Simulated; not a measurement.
## Thickness series in KCl

Take KCl in the rock salt structure (space group Fm-3m, No. 225; a = 6.3812 Å) as the base. Axes: x, y, z lie along the cube axes.

Free-standing slabs (2 atom(s) a layer) normal to the z axis with 15 Å of vacuum; in-plane cell held at bulk.

Levels (PAW): PBE (420 eV, no spin-orbit coupling); PBEsol (420 eV, without spin-orbit coupling).

The base cell above is that of PBE; each level relaxes its own structures.

```csv
case,"band gap, PBE","band gap, PBEsol"
1 layer,4.61 eV,___
2 layers,4.89 eV,___
3 layers,4.89 eV,5.00 eV
4 layers,4.92 eV,___
5 layers,4.93 eV,5.03 eV
6 layers,4.93 eV,5.03 eV
7 layers,4.94 eV,5.04 eV
```

Complete the table.


- 1 layer, band gap, PBEsol: 4.81 eV
- 2 layers, band gap, PBEsol: 5.01 eV
- 4 layers, band gap, PBEsol: 5.02 eV

PBE lies below PBEsol in every row, by 0.10 eV to 0.20 eV. Near ties aside, they put the cases in the same order.

Whether these cells are dynamically stable was not tested.
